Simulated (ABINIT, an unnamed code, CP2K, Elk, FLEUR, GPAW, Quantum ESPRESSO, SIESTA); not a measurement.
Code comparison for TlCl (Pm-3m, 2 atoms in the cell)

Self-consistent single point.

```yaml
crystal:
  lattice:
    - [3.84000, 0.00000, 0.00000]
    - [0.00000, 3.84000, 0.00000]
    - [0.00000, 0.00000, 3.84000]
  atoms:
    - { symbol: Tl, position: [0.00000, 0.00000, 0.00000] }
    - { symbol: Cl, position: [0.50000, 0.50000, 0.50000] }
```

Shared settings, as the unnamed code writes them: kpoints.mp_grid.grid = 7 7 7; scf.occupations.method = fermi_dirac; scf.occupations.width = 0.0015 Ry. Potentials and cutoffs stand in the table.

```
code                                                                                                                                 model  pressure (GPa)  gap on the mesh (eV)           cutoff
----------------  ------------------------------------------------------------------------------------------------------------------------  --------------  --------------------  ---------------
ABINIT                                                     LDA (PW92), norm-conserving pseudopotentials (PseudoDojo nc-sr-04 LDA standard)           -3.31                 2.362            31 Ha
Quantum ESPRESSO                                                                            LDA (PZ), PSlibrary PAW (LDA) pseudopotentials           -3.95                 2.357            55 Ry
SIESTA            LDA PW92, numerical atomic orbitals DZP, PseudoDojo LDA standard norm-conserving potentials (rewritten from UPF to PSML)           -3.89                 2.390      grid 300 Ry
unnamed                                                                                        LDA (PW92), default PAW files made with PBE           -3.27                 2.357          30.9 Ry
FLEUR                                                         LDA (Perdew-Zunger), all-electron FLAPW (FLEUR), scalar-relativistic valence               –                 2.415  Kmax 3.8 1/bohr
GPAW                                                                         LDA (Perdew-Wang 92), GPAW PAW datasets LDA (gpaw-data 1.0.1)           -3.52                 2.320           550 eV
Elk                                  LDA (PW92), all-electron FP-LAPW, Elk's shipped species files, APW+lo basis with extra local orbitals               –                 2.358         rgkmax 8
CP2K                                                  LDA (Pade form), GPW, DZVP-MOLOPT-SR-GTH basis, GTH-PADE potentials (GTH_POTENTIALS)           -2.91                 2.318      grid 500 Ry
```

A dash marks a value that a program does not give, or that is left out as unsure.

Gaps are read on the mesh.

On the unnamed code's run: spin-orbit coupling is off.

The spread over the programs that give each value: pressure within 1.04 GPa; gap on the mesh within 0.097 eV.

SIESTA and CP2K use small atom-centred bases, whose incompleteness enters pressures, forces and empty levels differently from a plane-wave cutoff. FLEUR and Elk treat all electrons, but the usual bases taken here (sphere radii, linearisation, local orbitals, empty states) were not tested for convergence, so the values are no reference for the others. The unnamed code's pressure is given at a fixed set of plane waves, as the other plane-wave codes print theirs. The same LDA comes in different parametrisations, which differ slightly.

The starting cell has typed, rounded lattice constants, without a prior relaxation at this level.

Keys are those of the unnamed code.
